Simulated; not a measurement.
## Effect of pressure −2 GPa on TiNi

The parent structure is TiNi in the CsCl type structure (space group Pm-3m, No. 221; a = 2.971 Å; non-magnetic; a cell from a computed database, its experimental status unchecked).

Perturbation: hydrostatic tension (pressure −2 GPa).

Calculations: PBEsol, PAW, 420 eV (spin-orbit coupling left out). Settings: 16×16×16 k-points, 0.05 eV Fermi–Dirac smearing.

The volume per atom increases by 0.15 Å³ to 13.26 Å³ and the density drops by 0.08 g/cm³ (6.75 g/cm³ → 6.67 g/cm³). The shortest interatomic distance goes up by 0.0099 Å to 2.582 Å and the band gap is still zero.

Load acts through the strain it causes; cell and atoms are relaxed under it. Stability against distortions was not tested. Starting moments died away, wholly or in part, for the base; another magnetic solution may exist. All final runs are without spin polarisation.
